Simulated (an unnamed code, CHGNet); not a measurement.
For LiNbO3 (R-3c, No. 167, 10 atoms in the primitive cell, a and c on hexagonal axes; start mp-552588; high-temperature phase), the machine-learned potential CHGNet-r²SCAN (trained on r²SCAN data) gives:

- lattice parameter a: 5.193 Å
- lattice parameter c: 13.818 Å

Problem. What does r²SCAN+rVV10 in the unnamed code (plane waves, PAW) give for the same quantities?

Solution. 
- lattice constant a: 5.171 Å (drops by 0.4 %)
- lattice parameter c: 13.653 Å (falls by 1.2 %)

Changes are worked out from the printed values.

Unless a cell is named, each level is at its own relaxed cell (CHGNet-r²SCAN 10.76, r²SCAN+rVV10 10.54 Å³/atom).

Caveats: both relaxed cells keep the start's R-3c symmetry, so they can be saddle points above a distorted structure. The unnamed code's density-functional and Hartree–Fock values are scalar-relativistic unless marked +SOC, with PAW data made under PBE.

A start named mp-… is a Materials Project structure, which need not be a measured phase.

The unnamed code is an electronic-structure program.
